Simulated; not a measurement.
## Short convergence ladders for NiSb (P3m1, 4 atoms in the cell)

```
CELL_PARAMETERS angstrom
      1.95911    -3.39327     0.00000
      1.95911     3.39327     0.00000
      0.00000     0.00000     5.11461
ATOMIC_POSITIONS crystal
  Ni 0.00000 0.00000 0.50978
  Ni 0.00000 0.00000 0.00000
  Sb 0.33333 0.66667 0.25000
  Sb 0.66667 0.33333 0.75000
```

Base method: PBE (plane waves, PAW).

Base settings: basis.ecutwfc = 30.9 Ry; kpoints.mp_grid.grid = 10 10 7; hamiltonian.xc = pbe; hamiltonian.pseudopotentials = {kind: paw} (the program's default PAW files); scf.occupations.method = gaussian; scf.occupations.width = 0.0073 Ry.

Core times come from one kind of shared machine, to one figure; runs under 30 s give none.

**The width of Fermi-Dirac smearing**

In this ladder: kpoints.mp_grid.grid = 16 16 12; scf.occupations.method = fermi_dirac.

Narrow widths need finer meshes than wide ones, so the last steps can hold mesh noise.

Only quantities that move along the ladder and can be compared are tabulated; pressure and forces are left out, as mesh noise rules them at narrow widths.

```tsv
scf.occupations.width	free energy less the last step's (meV/atom)	energy extrapolated to zero width less the last step's (meV/atom)	core time / last (rough)
0.0735 Ry	-1013.69	36.68	1
0.0367 Ry	-229.90	17.26	0.8
0.022 Ry	-76.49	2.92	0.9
0.0147 Ry	-32.32	0.64	0.7
0.0073 Ry	-6.14	0.28	0.9
0.0037 Ry	0.00	0.00	1
```

Widest scf.occupations.width that holds the energy extrapolated to zero width within 2 meV/atom of the last step, with all finer ones: 0.0147 Ry; the step before is off by 2.9 meV/atom.

Widest scf.occupations.width that holds the free energy within 5 meV/atom: not settled: the last two steps still differ by 6.1 meV/atom, over half the tolerance, so the ladder does not show it.

The extrapolation to zero width removes most of the smearing's effect on the energy.

**The width of cold smearing**

In this ladder: kpoints.mp_grid.grid = 16 16 12; scf.occupations.method = cold.

Narrow widths need finer meshes than wide ones, so the last steps can hold mesh noise.

Only quantities that move along the ladder and can be compared are tabulated; pressure and forces are left out, as mesh noise rules them at narrow widths.

```tsv
scf.occupations.width	free energy less the last step's (meV/atom)	core time / last (rough)
0.0367 Ry	2.92	0.8
0.022 Ry	1.27	1
0.0147 Ry	0.67	0.8
0.0073 Ry	0.07	0.9
0.0037 Ry	0.00	1
```

Widest scf.occupations.width that holds the free energy within 1 meV/atom of the last step, with all finer ones: 0.0147 Ry; the step before is off by 1.3 meV/atom.

On the base run: the starting cell has typed, rounded lattice constants, without a prior relaxation at this level. Its lattice was rescaled by up to half a per cent. One atom was moved a little off its site on purpose. Spin polarisation is off. In the base run, with a pressure of about 5 GPa the cell is away from its equilibrium volume at this level. The program's pressure includes its estimate of the finite-basis (Pulay) stress.

Left out of this page: 4 runs of the series outside the window shown, repeating another row's setting, or not comparable; 1 run of the series unsound by tests on forces, stress, charge or solver warnings.

Keys are those of the program.
